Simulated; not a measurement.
A computed series for hypothetical CdI2 type PbO2: element substitutions

Take PbO2 in the CdI2 type structure (space group P-3m1, No. 164; a = 3.405 Å, c = 4.489 Å; a hypothetical phase, not in the database extracts checked; layered, stacked along the Cartesian z axis) as the base.

Each row replaces one element on all its sites; cell and atoms are relaxed.

Levels (PAW): PBE-D3(BJ) (420 eV, no SOC); r2SCAN+rVV10 (500 eV, no SOC).

The base cell above is that of PBE-D3(BJ); each level relaxes its own structures.

| case | lattice parameter a, PBE-D3(BJ) | lattice parameter a, r2SCAN+rVV10 |
|---|---|---|
| Pb → Si | 2.687 Å | (withheld) |
| Pb → Sn | 3.217 Å | 3.188 Å |
| Pb → Bi | 3.559 Å | (withheld) |

### Question
Some entries are withheld; estimate them.

### Answer

- Pb → Si, lattice parameter a, r2SCAN+rVV10: 2.670 Å
- Pb → Bi, lattice parameter a, r2SCAN+rVV10: 3.539 Å

PBE-D3(BJ) lies above r2SCAN+rVV10 in every row, by 0.016 Å to 0.029 Å. They put the cases in the same order.

Whether these cells are dynamically stable was not tested. As relaxed here, SiO2, SnO2 and BiO2 are hypothetical phases, not in the database extracts checked. All final runs are without spin polarisation. An odd electron count without spin: BiO2. SiO2 lengthened markedly along c on relaxing, but kept the space group P-3m1 and sixfold coordinated Si, so it is still of the CdI2 type.
